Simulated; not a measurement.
Ge on the Al site (broken-bond start) in wurtzite AlN: one set of geometries, relaxed with PBE, evaluated (PAW, plane waves to 420 eV, 500 eV under r2SCAN) with PBE, r2SCAN.

Set-up: 96-site cell; 2×2×2 shifted k-points; start: the Al site; started 0.95 Å off site, one bond broken, along c; charged states image-corrected; energies good to tenths of an eV; flagged in the runs: a host whose relaxation on this sampling wasn't shown to rest, a strain field that reaches the edge of the cell.

```tsv
quantity	PBE	r2SCAN
host gap (eV)	4.03	4.67
ε(+1/0) above the VBM (eV), not thermodynamic with PBE or r2SCAN	3.95	4.43
ε(0/−1) above the VBM (eV), not thermodynamic with PBE or r2SCAN	3.27	3.57
neutral formation energy against fcc Al, germanium (eV)	4.85	5.30
largest moment on one atom at charge 0 (μB)	0.14	0.14
```

PBE narrows the gap by 0.64 eV against r2SCAN, the highest level run, and puts the levels 0.39 eV lower above the valence-band maximum on average.

The program is a code for electronic structure.
